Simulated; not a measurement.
Consider this model of amorphous In9Ga9Zn9O41Ta2. The frame is taken from the quench, at a set temperature of 300 K (mean kinetic temperature of the stretch 316 K), run with the CHGNet potential and a short-range wall. O atoms were pushed apart under 1.9 Å during the dynamics, to hinder bonds among them. The volume is set by the preparation, not predicted. It is a model cell: composition and starting density were chosen by hand, and all elements were melted together. The stretch lasted under a few ps.

```yaml
crystal:
  lattice:
    - [9.60890, 0.00000, 0.00000]
    - [0.00000, 9.60890, 0.00000]
    - [0.00000, 0.00000, 9.60890]
  atoms:
    - { symbol: In, position: [0.87832, 0.12287, 0.96791] }
    - { symbol: In, position: [0.04486, 0.79820, 0.08041] }
    - { symbol: In, position: [0.99318, 0.57254, 0.76873] }
    - { symbol: In, position: [0.38579, 0.49992, 0.59106] }
    - { symbol: In, position: [0.95900, 0.08436, 0.29628] }
    - { symbol: In, position: [0.25494, 0.09434, 0.06054] }
    - { symbol: In, position: [0.59460, 0.22546, 0.44364] }
    - { symbol: In, position: [0.38337, 0.86877, 0.43132] }
    - { symbol: In, position: [0.70931, 0.70017, 0.59513] }
    - { symbol: Ga, position: [0.51327, 0.26347, 0.88959] }
    - { symbol: Ga, position: [0.69883, 0.89522, 0.23434] }
    - { symbol: Ga, position: [0.23815, 0.59934, 0.29696] }
    - { symbol: Ga, position: [0.83036, 0.03663, 0.61800] }
    - { symbol: Ga, position: [0.02617, 0.39606, 0.12443] }
    - { symbol: Ga, position: [0.01468, 0.79459, 0.43683] }
    - { symbol: Ga, position: [0.34982, 0.08781, 0.68348] }
    - { symbol: Ga, position: [0.09248, 0.25419, 0.73954] }
    - { symbol: Ga, position: [0.41621, 0.78154, 0.10392] }
    - { symbol: Zn, position: [0.62286, 0.59617, 0.94120] }
    - { symbol: Zn, position: [0.26392, 0.47799, 0.93617] }
    - { symbol: Zn, position: [0.74026, 0.35918, 0.71688] }
    - { symbol: Zn, position: [0.36563, 0.75103, 0.77263] }
    - { symbol: Zn, position: [0.43589, 0.39275, 0.16497] }
    - { symbol: Zn, position: [0.62389, 0.94344, 0.87121] }
    - { symbol: Zn, position: [0.98321, 0.45567, 0.47017] }
    - { symbol: Zn, position: [0.66186, 0.18292, 0.14455] }
    - { symbol: Zn, position: [0.08903, 0.90602, 0.75510] }
    - { symbol: O, position: [0.66186, 0.50018, 0.48076] }
    - { symbol: O, position: [0.49775, 0.77364, 0.92275] }
    - { symbol: O, position: [0.73286, 0.06981, 0.31963] }
    - { symbol: O, position: [0.45089, 0.05580, 0.51322] }
    - { symbol: O, position: [0.91290, 0.49377, 0.27949] }
    - { symbol: O, position: [0.21538, 0.30046, 0.17380] }
    - { symbol: O, position: [0.24229, 0.58309, 0.74909] }
    - { symbol: O, position: [0.76974, 0.21552, 0.58065] }
    - { symbol: O, position: [0.23490, 0.05500, 0.31999] }
    - { symbol: O, position: [0.47132, 0.19002, 0.07644] }
    - { symbol: O, position: [0.04115, 0.03750, 0.09453] }
    - { symbol: O, position: [0.45840, 0.71260, 0.58242] }
    - { symbol: O, position: [0.40667, 0.60965, 0.19631] }
    - { symbol: O, position: [0.51812, 0.33990, 0.67777] }
    - { symbol: O, position: [0.50638, 0.08122, 0.80664] }
    - { symbol: O, position: [0.70856, 0.29270, 0.91335] }
    - { symbol: O, position: [0.72621, 0.89392, 0.69609] }
    - { symbol: O, position: [0.89547, 0.25490, 0.14882] }
    - { symbol: O, position: [0.99251, 0.77875, 0.87269] }
    - { symbol: O, position: [0.69873, 0.64885, 0.12523] }
    - { symbol: O, position: [0.21021, 0.47013, 0.43555] }
    - { symbol: O, position: [0.75570, 0.57412, 0.77949] }
    - { symbol: O, position: [0.20131, 0.75676, 0.39505] }
    - { symbol: O, position: [0.24387, 0.17904, 0.84223] }
    - { symbol: O, position: [0.73891, 0.97502, 0.04867] }
    - { symbol: O, position: [0.22800, 0.21933, 0.59359] }
    - { symbol: O, position: [0.49100, 0.89637, 0.23993] }
    - { symbol: O, position: [0.25309, 0.87576, 0.06307] }
    - { symbol: O, position: [0.93400, 0.85111, 0.26412] }
    - { symbol: O, position: [0.45415, 0.45032, 0.96568] }
    - { symbol: O, position: [0.41842, 0.33570, 0.37861] }
    - { symbol: O, position: [0.63492, 0.37199, 0.24369] }
    - { symbol: O, position: [0.97127, 0.97041, 0.49484] }
    - { symbol: O, position: [0.12539, 0.58555, 0.13375] }
    - { symbol: O, position: [0.71475, 0.74698, 0.37666] }
    - { symbol: O, position: [0.27266, 0.91506, 0.69726] }
    - { symbol: O, position: [0.95213, 0.65859, 0.55557] }
    - { symbol: O, position: [0.97101, 0.37377, 0.66045] }
    - { symbol: O, position: [0.97552, 0.08751, 0.76886] }
    - { symbol: O, position: [0.03854, 0.26134, 0.39391] }
    - { symbol: O, position: [0.07822, 0.41564, 0.91198] }
    - { symbol: Ta, position: [0.22957, 0.23928, 0.38390] }
    - { symbol: Ta, position: [0.72352, 0.54474, 0.29054] }
```

Level of theory: PBE, scalar-relativistic without spin-orbit coupling (plane waves to 420 eV, PAW). Sampling: the zone centre alone; Fermi-Dirac width 0.02 eV; no spin polarisation.

Question: What static pressure (without the ions' kinetic part) does the frame have on this sampling and cutoff?

Answer: -0.16 GPa

Question: Give the DFT forces beside those of the CHGNet potential, and the mean absolute difference of the components.

Answer: 
```json
[
 {"atom": "In1", "Fx": "0.37", "Fy": "0.82", "Fz": "-0.33", "Fx CHGNet": "0.18", "Fy CHGNet": "0.83", "Fz CHGNet": "-0.14"},
 {"atom": "In2", "Fx": "0.23", "Fy": "0.30", "Fz": "0.49", "Fx CHGNet": "0.15", "Fy CHGNet": "0.19", "Fz CHGNet": "0.40"},
 {"atom": "In3", "Fx": "0.11", "Fy": "0.70", "Fz": "0.41", "Fx CHGNet": "0.11", "Fy CHGNet": "0.60", "Fz CHGNet": "0.39"},
 {"atom": "In4", "Fx": "0.42", "Fy": "-1.03", "Fz": "-0.24", "Fx CHGNet": "0.47", "Fy CHGNet": "-0.90", "Fz CHGNet": "-0.13"},
 {"atom": "In5", "Fx": "-0.13", "Fy": "-0.33", "Fz": "-0.17", "Fx CHGNet": "-0.24", "Fy CHGNet": "-0.40", "Fz CHGNet": "-0.15"},
 {"atom": "In6", "Fx": "0.63", "Fy": "0.75", "Fz": "0.09", "Fx CHGNet": "0.46", "Fy CHGNet": "0.69", "Fz CHGNet": "0.10"},
 {"atom": "In7", "Fx": "-0.06", "Fy": "-0.04", "Fz": "1.40", "Fx CHGNet": "0.12", "Fy CHGNet": "0.04", "Fz CHGNet": "1.12"},
 {"atom": "In8", "Fx": "0.47", "Fy": "0.97", "Fz": "0.52", "Fx CHGNet": "0.36", "Fy CHGNet": "0.82", "Fz CHGNet": "0.36"},
 {"atom": "In9", "Fx": "-0.69", "Fy": "-0.68", "Fz": "-0.19", "Fx CHGNet": "-0.63", "Fy CHGNet": "-0.66", "Fz CHGNet": "-0.27"},
 {"atom": "Ga10", "Fx": "0.05", "Fy": "-0.04", "Fz": "-0.98", "Fx CHGNet": "0.20", "Fy CHGNet": "-0.02", "Fz CHGNet": "-0.78"},
 {"atom": "Ga11", "Fx": "-0.12", "Fy": "-1.41", "Fz": "0.70", "Fx CHGNet": "-0.13", "Fy CHGNet": "-1.17", "Fz CHGNet": "0.57"},
 {"atom": "Ga12", "Fx": "0.08", "Fy": "-0.95", "Fz": "-1.31", "Fx CHGNet": "0.18", "Fy CHGNet": "-0.67", "Fz CHGNet": "-1.21"},
 {"atom": "Ga13", "Fx": "0.35", "Fy": "0.27", "Fz": "0.16", "Fx CHGNet": "0.27", "Fy CHGNet": "0.25", "Fz CHGNet": "0.02"},
 {"atom": "Ga14", "Fx": "1.17", "Fy": "0.56", "Fz": "-0.07", "Fx CHGNet": "0.78", "Fy CHGNet": "0.63", "Fz CHGNet": "-0.06"},
 {"atom": "Ga15", "Fx": "-0.43", "Fy": "-0.03", "Fz": "-0.66", "Fx CHGNet": "-0.33", "Fy CHGNet": "-0.02", "Fz CHGNet": "-0.49"},
 {"atom": "Ga16", "Fx": "1.46", "Fy": "0.93", "Fz": "0.54", "Fx CHGNet": "1.14", "Fy CHGNet": "0.87", "Fz CHGNet": "0.50"},
 {"atom": "Ga17", "Fx": "1.02", "Fy": "-0.50", "Fz": "0.52", "Fx CHGNet": "0.83", "Fy CHGNet": "-0.31", "Fz CHGNet": "0.54"},
 {"atom": "Ga18", "Fx": "0.13", "Fy": "-0.09", "Fz": "-0.39", "Fx CHGNet": "0.19", "Fy CHGNet": "-0.12", "Fz CHGNet": "-0.22"},
 {"atom": "Zn19", "Fx": "0.20", "Fy": "-0.20", "Fz": "-0.11", "Fx CHGNet": "0.13", "Fy CHGNet": "-0.21", "Fz CHGNet": "-0.05"},
 {"atom": "Zn20", "Fx": "-0.12", "Fy": "0.38", "Fz": "-0.44", "Fx CHGNet": "-0.01", "Fy CHGNet": "0.51", "Fz CHGNet": "-0.46"},
 {"atom": "Zn21", "Fx": "-0.46", "Fy": "0.80", "Fz": "0.17", "Fx CHGNet": "-0.34", "Fy CHGNet": "0.71", "Fz CHGNet": "0.18"},
 {"atom": "Zn22", "Fx": "-0.24", "Fy": "0.09", "Fz": "-0.40", "Fx CHGNet": "-0.19", "Fy CHGNet": "0.07", "Fz CHGNet": "-0.34"},
 {"atom": "Zn23", "Fx": "0.02", "Fy": "-0.23", "Fz": "0.45", "Fx CHGNet": "0.13", "Fy CHGNet": "-0.16", "Fz CHGNet": "0.52"},
 {"atom": "Zn24", "Fx": "0.09", "Fy": "-0.88", "Fz": "0.33", "Fx CHGNet": "0.16", "Fy CHGNet": "-0.85", "Fz CHGNet": "0.38"},
 {"atom": "Zn25", "Fx": "0.49", "Fy": "-0.34", "Fz": "0.20", "Fx CHGNet": "0.42", "Fy CHGNet": "-0.26", "Fz CHGNet": "0.17"},
 {"atom": "Zn26", "Fx": "0.17", "Fy": "0.37", "Fz": "0.12", "Fx CHGNet": "0.34", "Fy CHGNet": "0.16", "Fz CHGNet": "0.18"},
 {"atom": "Zn27", "Fx": "-0.24", "Fy": "0.26", "Fz": "0.46", "Fx CHGNet": "-0.27", "Fy CHGNet": "0.15", "Fz CHGNet": "0.27"},
 {"atom": "O28", "Fx": "0.54", "Fy": "0.70", "Fz": "0.18", "Fx CHGNet": "0.39", "Fy CHGNet": "0.77", "Fz CHGNet": "0.23"},
 {"atom": "O29", "Fx": "0.58", "Fy": "-0.37", "Fz": "0.32", "Fx CHGNet": "0.49", "Fy CHGNet": "-0.28", "Fz CHGNet": "0.37"},
 {"atom": "O30", "Fx": "-0.52", "Fy": "0.68", "Fz": "-0.19", "Fx CHGNet": "-0.64", "Fy CHGNet": "0.61", "Fz CHGNet": "-0.22"},
 {"atom": "O31", "Fx": "0.42", "Fy": "0.39", "Fz": "-0.14", "Fx CHGNet": "0.41", "Fy CHGNet": "0.48", "Fz CHGNet": "0.06"},
 {"atom": "O32", "Fx": "-0.16", "Fy": "0.39", "Fz": "0.37", "Fx CHGNet": "-0.01", "Fy CHGNet": "0.27", "Fz CHGNet": "0.21"},
 {"atom": "O33", "Fx": "-0.83", "Fy": "0.86", "Fz": "-0.32", "Fx CHGNet": "-0.70", "Fy CHGNet": "0.53", "Fz CHGNet": "-0.13"},
 {"atom": "O34", "Fx": "0.07", "Fy": "0.02", "Fz": "0.30", "Fx CHGNet": "-0.04", "Fy CHGNet": "0.01", "Fz CHGNet": "0.16"},
 {"atom": "O35", "Fx": "-0.62", "Fy": "-1.33", "Fz": "-1.01", "Fx CHGNet": "-0.52", "Fy CHGNet": "-1.41", "Fz CHGNet": "-0.79"},
 {"atom": "O36", "Fx": "-0.14", "Fy": "0.43", "Fz": "-0.04", "Fx CHGNet": "-0.15", "Fy CHGNet": "0.36", "Fz CHGNet": "0.01"},
 {"atom": "O37", "Fx": "-0.74", "Fy": "-0.15", "Fz": "-0.09", "Fx CHGNet": "-0.67", "Fy CHGNet": "-0.15", "Fz CHGNet": "-0.18"},
 {"atom": "O38", "Fx": "0.07", "Fy": "-0.29", "Fz": "-1.24", "Fx CHGNet": "0.07", "Fy CHGNet": "-0.25", "Fz CHGNet": "-1.03"},
 {"atom": "O39", "Fx": "0.66", "Fy": "-0.27", "Fz": "-0.09", "Fx CHGNet": "0.61", "Fy CHGNet": "-0.27", "Fz CHGNet": "-0.14"},
 {"atom": "O40", "Fx": "-0.55", "Fy": "0.01", "Fz": "0.95", "Fx CHGNet": "-0.42", "Fy CHGNet": "0.08", "Fz CHGNet": "0.74"},
 {"atom": "O41", "Fx": "-0.67", "Fy": "0.49", "Fz": "0.43", "Fx CHGNet": "-0.65", "Fy CHGNet": "0.40", "Fz CHGNet": "0.28"},
 {"atom": "O42", "Fx": "-0.66", "Fy": "0.99", "Fz": "0.00", "Fx CHGNet": "-0.66", "Fy CHGNet": "0.92", "Fz CHGNet": "0.02"},
 {"atom": "O43", "Fx": "0.81", "Fy": "-1.04", "Fz": "0.24", "Fx CHGNet": "0.70", "Fy CHGNet": "-0.91", "Fz CHGNet": "0.25"},
 {"atom": "O44", "Fx": "0.47", "Fy": "0.43", "Fz": "-0.17", "Fx CHGNet": "0.52", "Fy CHGNet": "0.49", "Fz CHGNet": "-0.17"},
 {"atom": "O45", "Fx": "-0.30", "Fy": "0.09", "Fz": "-0.96", "Fx CHGNet": "-0.16", "Fy CHGNet": "0.16", "Fz CHGNet": "-0.92"},
 {"atom": "O46", "Fx": "0.11", "Fy": "-0.69", "Fz": "-0.47", "Fx CHGNet": "0.10", "Fy CHGNet": "-0.65", "Fz CHGNet": "-0.38"},
 {"atom": "O47", "Fx": "-0.34", "Fy": "0.16", "Fz": "-0.71", "Fx CHGNet": "-0.35", "Fy CHGNet": "0.25", "Fz CHGNet": "-0.70"},
 {"atom": "O48", "Fx": "-0.49", "Fy": "0.25", "Fz": "0.38", "Fx CHGNet": "-0.50", "Fy CHGNet": "0.11", "Fz CHGNet": "0.34"},
 {"atom": "O49", "Fx": "-0.04", "Fy": "-0.32", "Fz": "-0.04", "Fx CHGNet": "-0.02", "Fy CHGNet": "-0.17", "Fz CHGNet": "-0.07"},
 {"atom": "O50", "Fx": "-0.35", "Fy": "0.74", "Fz": "0.18", "Fx CHGNet": "-0.40", "Fy CHGNet": "0.54", "Fz CHGNet": "0.14"},
 {"atom": "O51", "Fx": "0.06", "Fy": "-0.10", "Fz": "1.49", "Fx CHGNet": "0.06", "Fy CHGNet": "-0.09", "Fz CHGNet": "1.22"},
 {"atom": "O52", "Fx": "-0.90", "Fy": "-0.22", "Fz": "-0.18", "Fx CHGNet": "-0.77", "Fy CHGNet": "-0.18", "Fz CHGNet": "-0.15"},
 {"atom": "O53", "Fx": "-0.25", "Fy": "0.37", "Fz": "-1.00", "Fx CHGNet": "-0.20", "Fy CHGNet": "0.18", "Fz CHGNet": "-0.99"},
 {"atom": "O54", "Fx": "1.18", "Fy": "-0.13", "Fz": "-0.31", "Fx CHGNet": "1.07", "Fy CHGNet": "-0.24", "Fz CHGNet": "-0.36"},
 {"atom": "O55", "Fx": "0.45", "Fy": "-0.81", "Fz": "-0.39", "Fx CHGNet": "0.31", "Fy CHGNet": "-0.68", "Fz CHGNet": "-0.38"},
 {"atom": "O56", "Fx": "0.25", "Fy": "-0.69", "Fz": "-0.82", "Fx CHGNet": "0.22", "Fy CHGNet": "-0.64", "Fz CHGNet": "-0.78"},
 {"atom": "O57", "Fx": "0.70", "Fy": "-0.15", "Fz": "-0.72", "Fx CHGNet": "0.51", "Fy CHGNet": "-0.14", "Fz CHGNet": "-0.75"},
 {"atom": "O58", "Fx": "-0.72", "Fy": "-0.67", "Fz": "0.29", "Fx CHGNet": "-0.77", "Fy CHGNet": "-0.68", "Fz CHGNet": "0.23"},
 {"atom": "O59", "Fx": "0.59", "Fy": "-0.23", "Fz": "-0.64", "Fx CHGNet": "0.58", "Fy CHGNet": "-0.20", "Fz CHGNet": "-0.60"},
 {"atom": "O60", "Fx": "-0.28", "Fy": "0.87", "Fz": "1.61", "Fx CHGNet": "-0.22", "Fy CHGNet": "0.81", "Fz CHGNet": "1.51"},
 {"atom": "O61", "Fx": "-0.30", "Fy": "-0.11", "Fz": "-0.21", "Fx CHGNet": "-0.37", "Fy CHGNet": "-0.27", "Fz CHGNet": "-0.05"},
 {"atom": "O62", "Fx": "-0.47", "Fy": "-0.11", "Fz": "-0.36", "Fx CHGNet": "-0.36", "Fy CHGNet": "-0.35", "Fz CHGNet": "-0.17"},
 {"atom": "O63", "Fx": "-0.86", "Fy": "-0.98", "Fz": "-0.42", "Fx CHGNet": "-0.67", "Fy CHGNet": "-0.76", "Fz CHGNet": "-0.33"},
 {"atom": "O64", "Fx": "-0.31", "Fy": "-0.33", "Fz": "0.29", "Fx CHGNet": "-0.24", "Fy CHGNet": "-0.34", "Fz CHGNet": "0.12"},
 {"atom": "O65", "Fx": "-0.45", "Fy": "1.57", "Fz": "-0.11", "Fx CHGNet": "-0.24", "Fy CHGNet": "1.33", "Fz CHGNet": "0.06"},
 {"atom": "O66", "Fx": "-0.76", "Fy": "-0.10", "Fz": "-0.04", "Fx CHGNet": "-0.52", "Fy CHGNet": "-0.09", "Fz CHGNet": "-0.24"},
 {"atom": "O67", "Fx": "-1.19", "Fy": "0.39", "Fz": "0.22", "Fx CHGNet": "-1.34", "Fy CHGNet": "0.25", "Fz CHGNet": "0.22"},
 {"atom": "O68", "Fx": "-1.21", "Fy": "-0.67", "Fz": "1.17", "Fx CHGNet": "-1.08", "Fy CHGNet": "-0.73", "Fz CHGNet": "0.98"},
 {"atom": "Ta69", "Fx": "2.22", "Fy": "-0.70", "Fz": "0.65", "Fx CHGNet": "2.06", "Fy CHGNet": "-0.14", "Fz CHGNet": "0.49"},
 {"atom": "Ta70", "Fx": "-0.04", "Fy": "0.19", "Fz": "0.34", "Fx CHGNet": "0.12", "Fy CHGNet": "0.30", "Fz CHGNet": "0.49"}
]
```
(forces in eV/Å)
Mean absolute difference 0.097 eV/Å against an r.m.s. DFT component of 0.61 eV/Å.
